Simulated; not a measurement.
Consider HgS in the zinc blende structure (space group F-43m, No. 216; a = 5.9915 Å).

(Cell as relaxed with PBE.)

Levels (PAW, earlier PAW set): PBE (420 eV, without spin-orbit coupling); PBEsol (420 eV, no spin-orbit coupling).

Each level relaxes its own structure.

| base | PBE | PBEsol |
|---|---|---|
| volume per atom | 26.89 Å³ | 25.36 Å³ |
| lattice parameter a | 5.992 Å | 5.876 Å |
| band gap | zero | zero |

It is then changed as follows: every S is replaced by Te; the structure is relaxed again.

```
quantity              PBE  PBEsol
---------------  --------  ------
volume per atom  36.77 Å³     ___
band gap             zero     ___
```

**Question.** Predict the PBEsol column.

**Answer.** 
- volume per atom, PBEsol: 34.49 Å³
- band gap, PBEsol: zero

PBE's volume per atom lies 2.286 Å³ above PBEsol's (6.6 %); the two agree on the band gap. Neither level is exact; PBEsol is the comparison here, not a measurement.

With Hg and Te present, leaving out spin-orbit coupling can change the band edges. Whether these cells are dynamically stable was not tested. All final runs are without spin polarisation. Zinc blende HgTe is a zero-gap semimetal in measurement too, while the zero gap of HgS can be the functional's error.
